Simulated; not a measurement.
```xyz
24
Lattice="0.0005 5.1741 5.1740 -0.0014 -5.1738 5.1736 5.3679 -5.1727 -0.0006" Properties=species:S:1:pos:R:3 pbc="T T T"
Hf     0.1192    -3.8804     6.2318
Hf    -0.1206     1.2922     6.2326
La     5.3674    -6.4663     3.6440
Ta     5.3682    -1.2924     3.6450
Hf     2.5147     1.4792     3.7362
Hf     2.5136    -4.0644     3.5521
Hf     2.8535    -1.2011     6.0464
Hf     2.8522    -6.5590     6.4157
O      1.6854    -5.1530     7.3612
O      1.7203    -0.4668     7.6581
O      3.6804    -5.0105     4.9572
O      3.6462    -0.1351     4.4679
O      1.2155     0.2836     5.0648
O      0.7903    -4.9008     4.6114
O      4.1521    -5.0455     2.0679
O      4.5738    -5.4989     7.2526
O      3.6809    -2.7489     7.5044
O      3.6470    -2.4523     2.8198
O      1.7222     3.0587     4.8014
O      1.6864    -2.6062     5.1000
O      4.1501    -7.8887     5.2189
O      4.5760    -2.2617     5.2092
O      0.7924    -2.8569     7.8487
O      1.2161    -2.8675     2.2213
```

Methods: PBE (plane waves to 420 eV, PAW); PBE with spin-orbit coupling (plane waves to 420 eV, PAW). Geometries and values that name no level are of the first. Values not marked SOC have no spin–orbit coupling; the runs are not spin-polarised; PBE gaps are too small against experiment. Its k-point mesh 4×4×4, Fermi–Dirac width 0.01 eV.

Give the composition and order of this alloy cell, and its volume, bond lengths and gap.

A 24-atom cell of (Hf,La,Ta)OO started in the polar orthorhombic (Pca2_1) structure, site fractions Hf 0.750, La 0.125, Ta 0.125, short-range order -0.23 in the first shell of the mixed sites (0 is random, a negative value favours unlike neighbours), space group P1 at the end.
```
Property                                                                                                                                                                                                                      Result
--------------------------------------------------  --------------------------------------------------------------------------------------------------------------------------------------------------------------------------------
volume per atom                                                                                                                                                                                                             11.98 Å³
Hf–O bonds                                                                                                                                                                              2.239 Å on average, from 2.028 to 2.926 (44)
La–O bonds                                                                                                                                                                               2.516 Å on average, from 2.445 to 2.588 (8)
O–Ta bonds                                                                                                                                                                               2.118 Å on average, from 2.003 to 2.235 (8)
check of the structure type                         not passed: over a tenth of the atoms count other neighbours than the ideal type within 1.2 times their shortest bond (scaled by covalent radii), so no mixing enthalpy is given
PBE gap over the mesh and a search of the zone                                                                                                                                                                               3.95 eV
PBE+SOC gap over the mesh and listed points off it                                                                                                                                                                           3.93 eV
```
